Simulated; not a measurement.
# Several settings converged on a (001) slab of Ca3BiN (cut from a parent of space group no. 221; 10 atoms in the cell)

```
CELL_PARAMETERS angstrom
      4.91505     0.00000     0.00000
      0.00000     4.91505     0.00000
      0.00000     0.00000    21.37261
ATOMIC_POSITIONS crystal
  Ca 0.50000 0.00000 0.32752
  Ca 0.00000 0.50000 0.32752
  Ca 0.50000 0.50000 0.44251
  Bi 0.00000 0.00000 0.44251
  N  0.50000 0.50000 0.32752
  Ca 0.50000 0.00000 0.55749
  Ca 0.00000 0.50000 0.55749
  Ca 0.50000 0.50000 0.67248
  Bi 0.00000 0.00000 0.67248
  N  0.50000 0.50000 0.55749
```

Base method: PBEsol, default PAW files made with PBE (plane waves).

Base settings: basis.ecutwfc = 420 eV; kpoints.mp_grid.grid = 5 5 1; hamiltonian.xc = pbesol; hamiltonian.pseudopotentials = {kind: paw} (the program's default PAW files); scf.occupations.method = fermi_dirac; scf.occupations.width = 0.02 eV.

The count of work is k-points × plane waves × bands × iterations; it is no time. Core times come from one kind of shared machine, to one figure; runs under 30 s give none.

**The vacuum**

The mesh stays at the base's, so the ladder's end is converged at best in this setting alone.

Only quantities that move along the ladder and can be compared are tabulated.

| vacuum between outermost atoms (Å) | free energy less the last step's (meV/atom) | largest difference of a force vector from the last step's (eV/Å) | count of work / last |
|---|---|---|---|
| 3.0 | -190.64 | 0.938 | 0.19 |
| 4.0 | -80.58 | 0.703 | 0.23 |
| 5.0 | -27.60 | 0.373 | 0.27 |
| 6.0 | -8.88 | 0.173 | 0.36 |
| 7.0 | -3.98 | 0.089 | 0.35 |
| 8.0 | -2.76 | 0.056 | 0.38 |
| 10.0 | -1.76 | 0.034 | 0.46 |
| 12.0 | -1.22 | 0.024 | 0.48 |
| 14.0 | -0.87 | 0.017 | 0.57 |
| 17.0 | -0.53 | 0.011 | 0.65 |
| 20.0 | -0.34 | 0.007 | 0.80 |
| 25.0 | -0.13 | 0.003 | 0.94 |
| 30.0 | 0.00 | 0.000 | 1.0 |

Smallest vacuum between outermost atoms (Å) that holds the free energy within 5 meV/atom of the last step, with all finer ones: 7.0, at 0.35 of the last step's count of work; the step before is off by 8.9 meV/atom.

**The k-point mesh**

Only quantities that move along the ladder and can be compared are tabulated.

| kpoints.mp_grid.grid | free energy less the last step's (meV/atom) | largest difference of a force vector from the last step's (eV/Å) | count of work / last | core time / last (rough) |
|---|---|---|---|---|
| 2 2 1 | 97.08 | 0.167 | 0.083 | – |
| 3 3 1 | 14.39 | 0.173 | 0.078 | – |
| 4 4 1 | 3.82 | 0.140 | 0.14 | – |
| 5 5 1 | 1.11 | 0.074 | 0.13 | – |
| 6 6 1 | 0.28 | 0.026 | 0.22 | 0.2 |
| 7 7 1 | 0.01 | 0.027 | 0.22 | 0.2 |
| 8 8 1 | -0.03 | 0.029 | 0.33 | 0.3 |
| 9 9 1 | -0.15 | 0.031 | 0.33 | 0.3 |
| 11 11 1 | -0.18 | 0.008 | 0.47 | 0.5 |
| 13 13 1 | -0.08 | 0.002 | 0.62 | 0.6 |
| 15 15 1 | -0.03 | 0.002 | 0.80 | 0.8 |
| 17 17 1 | 0.00 | 0.000 | 1.0 | 1 |

Coarsest kpoints.mp_grid.grid that holds the forces within 0.005 eV/Å of the last step, with all finer ones: 13 13 1; the step before is off by 0.008 eV/Å.

Coarsest kpoints.mp_grid.grid that holds the free energy within 5 meV/atom of the last step, with all finer ones: 4 4 1, at 0.14 of the last step's count of work; the step before is off by 14 meV/atom.

**The depth of the slab**

On a (001) slab of Ca3BiN (cut from a parent of space group no. 221; 5 atoms in the cell), and deeper slabs.

Surface energy = (E_slab − N e_bulk)/2A, with e_bulk from the bulk crystal on its finest mesh (84 k-points); errors per atom of slab and bulk, whose meshes differ, grow with N.

The mesh stays at the base's, so the ladder's end is converged at best in this setting alone.

Only quantities that move along the ladder and can be compared are tabulated.

```tsv
atoms	unrelaxed surface energy (J/m²)	count of work / last	core time / last (rough)
5	0.838	0.032	–
10	0.945	0.11	–
15	0.976	0.27	0.2
20	0.987	0.45	0.4
25	0.993	0.73	0.7
30	0.997	1.0	1
```

Smallest size that holds the unrelaxed surface energy within 0.1 J/m² of the last step, with all finer ones: 10, at 0.11 of the last step's count of work; the step before is off by 0.16 J/m².

On the base run: the starting cell comes from a database of computed structures (which also holds hypothetical and non-ambient phases and stackings), without a prior relaxation at this level. The slab is cut from that crystal, and its faces are unrelaxed. Its lattice was rescaled by up to half a per cent. Spin polarisation is off, though cut faces can carry moments; the slab shows no gap. The two faces of this cut differ, and no dipole correction was used.

Keys are those of the program.
